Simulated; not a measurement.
```yaml
crystal:
  lattice:
    - [15.50000, 0.00000, 0.00000]
    - [0.00000, 15.50000, 0.00000]
    - [0.00000, 0.00000, 2.73503]
  atoms:
    - { symbol: Au, position: [0.34594, 0.34594, 0.00000] }
    - { symbol: Au, position: [0.31655, 0.50000, 0.50000] }
    - { symbol: Au, position: [0.34594, 0.65406, 0.00000] }
    - { symbol: Au, position: [0.50000, 0.31655, 0.50000] }
    - { symbol: Au, position: [0.50000, 0.50000, 0.00000] }
    - { symbol: Au, position: [0.50000, 0.68345, 0.50000] }
    - { symbol: Au, position: [0.65406, 0.34594, 0.00000] }
    - { symbol: Au, position: [0.68345, 0.50000, 0.50000] }
    - { symbol: Au, position: [0.65406, 0.65406, 0.00000] }
```

The numbers are results of PBE (plane waves to 420 eV, PAW), not measurements. Mesh 1×1×16. No spin polarisation. One-dimensional cell, images about 11 Å apart. A model structure. Symmetry and one short period hold its shape; lower forms weren't sought. Values not marked SOC lack spin–orbit coupling. Buckling under compression is shut out by symmetry and the short period.

**Question.** Say what this body is, and give its properties.

**Answer.** Bare Au wire along [100], 9 atoms a period. An idealised model, cut from the bulk lattice.
```
Item                                                           Result
-----------------------------------------------  --------------------
largest distance between nuclei across the axis                6.75 Å
energy over the bulk Au                                 +428 meV/atom
PBE gap                                          none (under 0.01 eV)
work function (PBE)                                           5.30 eV
axial stiffness dF/dε                                          143 nN
```
